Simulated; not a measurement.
The parent structure is Ta in the bcc (W type) structure (space group Im-3m, No. 229; a = 3.320 Å; relaxed with 0.1 eV smearing). Axes: x, y, z lie along the cube axes.

The values are results of PBE (PAW; 420 eV plane waves; without spin-orbit coupling), not measurements.

Perturbation: a pure shear with ε_xy = ε_yx = 0.0325; the atoms relax in the strained cell.

Q: Predict the stress tensor and what it implies for the stiffness.

A: Stress of the strained cell less that of the base (GPa, compression positive):
```
    0.3    -4.5     0.0
   -4.5     0.3     0.0
    0.0     0.0     0.8
```

Then −Δσ/γ with γ = 2ε = 0.0650 gives secant stiffness values (nonlinear terms included at this strain): C66 ≈ 69 GPa.

As a check, the harmonic strain energy −½ V₀ Δσ:ε is 17 meV/atom; the computed energy rise is 17 meV/atom.

No phonon test of stability was made. All final runs are without spin polarisation.
